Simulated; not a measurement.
Output of an unnamed-code run (abridged):

```
Pseudopotentials: kind: paw
Pseudopotential: Si, paw, valence charge 4
Pseudopotential: Mo, paw, valence charge 14
Crystal: 3 atoms, lattice volume = 41.958 Å³
Basis set: ecut = 420.4159175005146 eV, 849 PW (Γ), exchange–correlation on 64×64×64 points (8 copies of the dense FFT grid, shifted against one another)
Bands: 15, of which v1, the nominal top of the filled ones, is band 11 counted from 1 (10 counted from 0)
Symmetry: 16 space group operations
Space group: I4/mmm (ITA 139), of the structure as read, at distance tolerance 3.5e-5 Å
k-points: 405 of 4913
Initial density: superposition of atomic densities (chi_scale 0.1, normalization cell, long waves kept (reshape's long-wave potential 0.00 eV rms))
Initial wavefunctions: pseudopotential atomic-orbital guess
Eigensolver: davidson
Functional: x = pbe(κ = 0.804, μ = 0.2195149727645171), c = pbe(β = 0.06672455060314922)
SCF iter   1: F=—  HF=-6230.422970 eV  |F-HF|=—  |Δ(HF+E_count)|=         —  Δρ=9.30e-2  dr2=5.74e0  ethr=3.10e-3  ⟨swp⟩=5.5  Hψ=35509  notcnv=0
all-band conjugate gradients solve this SCF's bands
preconditioner: auto → Kerker (q_TF=auto, 2.450 Å⁻¹)
SCF iter   2: F=—  HF=-6229.187515 eV  |F-HF|=—  |Δ(HF+E_count)|=    1.24e0  S|Δr|=    0.00e0  Δρ=2.97e-2  dr2=2.70e-1  ethr=3.10e-3  ⟨swp⟩=2.6  Hψ=15334  notcnv=0  defer=10
SCF iter   3: F=—  HF=-6229.150759 eV  |F-HF|=—  |Δ(HF+E_count)|=   3.68e-2  S|Δr|=    0.00e0  Δρ=1.52e-2  dr2=7.13e-2  ethr=1.23e-3  ⟨swp⟩=2.4  Hψ=8799  notcnv=0  defer=10
SCF iter   4: F=—  HF=-6229.139263 eV  |F-HF|=—  |Δ(HF+E_count)|=   1.15e-2  S|Δr|=    0.00e0  Δρ=2.69e-3  dr2=3.29e-3  ethr=3.24e-4  ⟨swp⟩=2.9  Hψ=10101  notcnv=0  defer=10
SCF iter   5: F=—  HF=-6229.138471 eV  |F-HF|=—  |Δ(HF+E_count)|=   7.92e-4  S|Δr|=    0.00e0  Δρ=3.23e-4  dr2=7.72e-5  ethr=1.50e-5  ⟨swp⟩=2.8  Hψ=9867  notcnv=0  defer=10
SCF iter   6: F=—  HF=-6229.138469 eV  |F-HF|=—  |Δ(HF+E_count)|=   2.39e-6  S|Δr|=    0.00e0  Δρ=3.74e-5  dr2=7.60e-7  ethr=3.51e-7  ⟨swp⟩=2.3  Hψ=7848  notcnv=0  defer=9
SCF iter   7: F=-6229.138469 eV  HF=-6229.138469 eV  |F-HF|=1.14e-9  |Δ(HF+E_count)|=   6.07e-8  S|Δr|=    0.00e0  Δρ=5.98e-6  dr2=1.20e-8  ethr=4.55e-10  ⟨swp⟩=5.8  Hψ=28742  notcnv=0
SCF 1 converged in 7 iterations: F = -6229.138469 eV  dr2 = 1.20e-8
SCF converged after 7 iterations
Stability not checked (fill_not_monotonic)
Free energy (F): -6229.138469 eV
Harris-Foulkes:  -6229.138469 eV  (|F-HF|=1.14e-9)
Internal energy: -6229.138261 eV  (E = F + TS)
E sigma→0 (E₀):  -6229.138417 eV
Entropy (-TS):   -0.000208 eV (-0.069 meV/atom)
Fermi energy:    15.164776 eV
--- Per-component energies (eV) ---
  E_band       = -62.321742
  E_kinetic    = 508.271791
  E_local      = -1158.559862  (includes V_loc(G=0)·N_el)
  E_nonlocal   = 191.985887
  E_hartree    = 438.846732
  E_xc         = -291.836732
  E_vxc        = -319.019555  (∫ρ·V_xc dr)
  E_paw        = -4234.769097  (= ΣΔE_a)
  E_vpaw       = -162.693589  (= ΣTr[D̂ρ^β])
  E_aug_tail   = 0.000102  (compensation charges beyond the density's cutoff)
  E_ewald      = -1683.077081
  E_smearing   = -0.000208  (= −TS)
  E_closure    = -0.000000  (closes the sum)
  Σ components = -6229.138469   (vs F -6229.138469, Δ=0.00e0)
--- Forces (eV/Å), atoms counted from 1 ---
  atom   1  Si    -0.00000000     0.00000000    -0.01879634
  atom   2  Si     0.00000000     0.00000000     0.01879634
  atom   3  Mo     0.00000000     0.00000000    -0.00000000
  max |Σ_I F_I| component: 3.47e-18 eV/Å
--- Stress (GPa, compression-positive) ---
       -5.785667       0.000000       0.000000
        0.000000      -5.785667       0.000000
        0.000000       0.000000      -5.322554
  P = ⅓ Tr σ = -5.6313 GPa (-56.313 kbar)
  The stress holds the Pulay correction. Without it, at fixed plane waves, as pw.x and ABINIT print it: P = -5.6507 GPa
--- Band table (eV; the first three rows and the last of 405) ---
  k-point 0: bands = ["-45.5946", "-19.7083", "-19.6592", "-19.6592", "2.0942", "9.0537", "11.7548", "12.3237", "12.6700", "12.6700", "15.5024", "18.0751", "18.5279", "18.5279", "18.5427"]
  k-point 1: bands = ["-45.5936", "-19.7069", "-19.6664", "-19.6654", "2.1973", "9.1446", "11.3846", "12.3475", "12.4146", "13.0829", "15.1112", "17.7317", "18.3738", "18.5765", "18.6797"]
  k-point 2: bands = ["-45.5908", "-19.7029", "-19.6864", "-19.6829", "2.5014", "9.3955", "10.8554", "11.8022", "12.4236", "13.6588", "14.1951", "17.2623", "18.3061", "18.6861", "18.8300"]
  k-point 404: bands = ["-45.5937", "-19.7268", "-19.6680", "-19.6600", "3.9702", "5.3511", "11.8080", "12.9822", "14.5124", "14.5573", "14.6515", "14.7312", "15.7950", "19.9046", "19.9969"]
```

The structure:

```
CELL_PARAMETERS angstrom
     -1.62616     1.62616     3.96672
      1.62616    -1.62616     3.96672
      1.62616     1.62616    -3.96672
ATOMIC_POSITIONS crystal
  Si 0.66457 0.66457 0.00000
  Si 0.33543 0.33543 0.00000
  Mo 0.00000 0.00000 0.00000
```

Q: What input produced this log?

A: Other spellings and defaults could give the same log, and not every line can be read from it. The input that was run (DFT, PBE, plane waves, PAW files):

Unnamed-code input:
```yaml
# Si2Mo
crystal:
  lattice:
    - [-1.626162, 1.626162, 3.966716]
    - [1.626162, -1.626162, 3.966716]
    - [1.626162, 1.626162, -3.966716]
  atoms:
    - { symbol: Si, position: [0.664570, 0.664570, 0.000000] }
    - { symbol: Si, position: [0.335430, 0.335430, 0.000000] }
    - { symbol: Mo, position: [0.000000, 0.000000, 0.000000] }
basis:
  ecutwfc: 30.9 Ry
kpoints:
  mp_grid: { grid: [17, 17, 17] }
hamiltonian:
  xc: pbe
  pseudopotentials: { paw: { folder: ./paw }, kind: paw }
scf:
  occupations: { method: methfessel_paxton, width: 0.0073 Ry }
output:
  forces: true
  eigenvalues: true
  stress: true
```

The starting cell comes from a database of computed structures (which also holds hypothetical and non-ambient phases and stackings), without a prior relaxation at this level. Its lattice was rescaled by a random factor within 2.5 % of one. Spin polarisation is off. With a pressure of about -6 GPa the cell is away from its equilibrium volume at this level. The unnamed code's pressure includes its estimate of the finite-basis (Pulay) stress.

The unnamed code is a program for electronic structure.
